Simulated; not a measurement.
A 54-atom cell of Ag on the W site in bcc W, charge 0, off equilibrium (a step of a relaxation that overshot, higher in energy than the start). Level of theory: PBE, PAW (plane waves to 420 eV). 4×4×4 shifted k-points, no spin polarisation. The relaxation began from host sites. No random moves were made, so the site's symmetry is held.

```
54
Lattice="9.553 0.000 0.000 0.000 9.553 0.000 0.000 0.000 9.553" Properties=species:S:1:pos:R:3 pbc="T T T"
Ag     0.000     0.000     0.000
W      1.703     1.703     1.703
W      0.000     0.000     3.090
W      1.594     1.594     4.776
W      0.000     0.000     6.463
W      1.703     1.703     7.850
W      0.000     3.090     0.000
W      1.594     4.776     1.594
W      0.000     3.200     3.200
W      1.595     4.776     4.776
W      0.000     3.200     6.353
W      1.594     4.776     7.958
W      0.000     6.463     0.000
W      1.703     7.850     1.703
W      0.000     6.353     3.200
W      1.594     7.958     4.776
W      0.000     6.353     6.353
W      1.703     7.850     7.850
W      3.090     0.000     0.000
W      4.776     1.594     1.594
W      3.200     0.000     3.200
W      4.776     1.595     4.776
W      3.200     0.000     6.353
W      4.776     1.594     7.958
W      3.200     3.200     0.000
W      4.776     4.776     1.595
W      3.220     3.220     3.220
W      4.776     4.776     4.776
W      3.220     3.220     6.333
W      4.776     4.776     7.958
W      3.200     6.353     0.000
W      4.776     7.958     1.594
W      3.220     6.333     3.220
W      4.776     7.958     4.776
W      3.220     6.333     6.333
W      4.776     7.958     7.958
W      6.463     0.000     0.000
W      7.850     1.703     1.703
W      6.353     0.000     3.200
W      7.958     1.594     4.776
W      6.353     0.000     6.353
W      7.850     1.703     7.850
W      6.353     3.200     0.000
W      7.958     4.776     1.594
W      6.333     3.220     3.220
W      7.958     4.776     4.776
W      6.333     3.220     6.333
W      7.958     4.776     7.958
W      6.353     6.353     0.000
W      7.850     7.850     1.703
W      6.333     6.333     3.220
W      7.958     7.958     4.776
W      6.333     6.333     6.333
W      7.850     7.850     7.850
```

Task: Which atoms (counted from 1) feel the largest forces, and how much energy is released from this step to the end of the relaxation?

Result: 
```tsv
atom	Fx	Fy	Fz	size (eV/Å)
W2	-1.53	-1.53	-1.53	2.65
W6	-1.53	-1.53	1.53	2.65
W14	-1.53	1.53	-1.53	2.65
W18	-1.53	1.53	1.53	2.65
W50	1.53	1.53	-1.53	2.65
W54	1.53	1.53	1.53	2.65
W42	1.53	-1.53	1.53	2.65
W38	1.53	-1.53	-1.53	2.65
```
From this step to the end, the energy falls by 2.07 eV. From the host sites, the whole relaxation lowers it by only 0.17 eV.
